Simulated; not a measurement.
Starting geometry of a relaxation of a model of amorphous Ti₂₀O₄₃W, as a machine-learned potential (CHGNet) left it. It is a model cell: composition and starting density were chosen by hand, and all elements were melted together.

```
Ti20WO43
1.0
    9.25377     0.00000     0.00000
    0.00000     9.25377     0.00000
    0.00000     0.00000     9.25377
Ti O W
20 43 1
Cartesian
  4.71052   4.53718   0.47951
  3.13877   3.82867   6.52696
  7.10232   3.01200   1.51368
  8.78515   6.40461   3.93151
  1.62552   9.01360   9.24959
  4.04676   0.31715   5.54054
  6.50228   8.32220   7.30858
  7.69039   2.17402   6.79443
  1.20762   2.70868   1.94354
  4.66084   1.59850   8.31743
  2.29144   7.70970   4.21357
  4.33598   3.44597   3.52282
  2.36320   5.96134   1.41176
  0.73996   3.15047   5.07204
  7.75267   6.35966   0.45593
  3.95980   0.70870   2.14856
  3.67425   7.05102   7.43085
  6.21427   5.25928   5.80556
  0.59351   8.95480   6.44576
  0.30284   4.02276   8.66593
  0.70902   7.37326   5.16858
  9.22734   4.70874   4.61794
  7.18460   1.75095   4.89869
  0.10199   1.57074   6.12248
  6.97627   7.84615   9.02919
  5.65427   6.54037   7.04336
  7.06580   6.14835   4.51929
  6.40264   1.09180   7.63449
  1.41903   7.37878   0.73347
  7.20994   3.92783   6.49596
  4.55851   8.85656   7.36688
  3.85768   6.22713   9.22117
  4.57653   1.48885   3.97364
  2.16511   0.21362   5.17647
  5.48433   2.52887   0.57925
  8.86454   3.72826   1.39786
  6.07788   3.60664   2.95494
  0.20476   0.11759   8.22960
  3.51697   0.64574   0.22275
  2.14364   8.14657   7.52055
  3.87088   1.87223   6.60025
  6.46948   4.98921   0.52979
  3.70437   7.47872   5.26484
  1.07545   1.19493   1.09183
  8.05129   8.35160   6.43952
  8.86442   5.66260   8.40950
  1.81202   4.36584   0.65664
  2.54566   3.43531   4.75214
  8.27616   2.73069   8.49836
  7.48841   1.43492   2.20157
  2.82167   8.71227   2.66385
  8.44037   6.40500   2.10310
  0.54199   2.22855   3.53283
  5.53975   9.02371   2.34752
  4.73180   4.33612   5.21407
  1.76678   6.20345   3.13274
  4.09124   3.57670   8.21510
  3.13599   2.50476   2.26595
  8.16843   8.47991   3.66692
  2.89055   5.59802   6.75409
  5.80448   8.82563   5.17378
  1.33208   3.57135   7.11160
  3.99055   4.91903   2.16738
  6.80403   0.37314   3.71458
```

These are PBE, scalar-relativistic without spin-orbit coupling (plane waves to 420 eV, PAW) values and carry that method's errors. Sampling: the zone centre alone; Fermi-Dirac width 0.02 eV; no spin polarisation. The cell may change its volume and shape.

Neighbours within Ti-Ti 3.12 Å, Ti-O 2.44 Å, Ti-W 3.08 Å, O-O 1.58 Å, O-W 2.51 Å, W-W 3.04 Å count as bonded. Two cations that share two anions don't count as bonded, nor two that share one unless they lie closer than Ti-Ti 3.04 Å, Ti-W 3.00 Å, W-W 2.95 Å.

### Question
What does the relaxation do?

### Answer
The energy falls by 26 meV/atom in 42 steps, and the largest force component goes from 1.10 to 0.022 eV/Å. Self-consistency was reached. The volume changes by +7.5 %, to 852.0 Å³ (the energy change holds a step of up to some meV/atom where a fresh plane-wave basis is taken at the new cell). Stress components of up to 0.1 GPa stay. Mean coordination at one set of cut-offs (metal atoms count anions alone where O, N, F or Cl are present): Ti 5.30 to 5.15, O 2.60 to 2.51, W 6.00 to 5.00.

### Question
Which 6 atoms move most, and how (Å, apart from the cell's own change and a common shift)?

### Answer

| atom | dx | dy | dz |
|---|---|---|---|
| O37 | -0.56 | -0.31 | -0.52 |
| O40 | 0.58 | -0.17 | 0.28 |
| O38 | 0.45 | -0.24 | -0.32 |
| O60 | 0.55 | -0.17 | 0.11 |
| O44 | 0.21 | 0.22 | -0.45 |
| O57 | -0.21 | -0.17 | 0.40 |
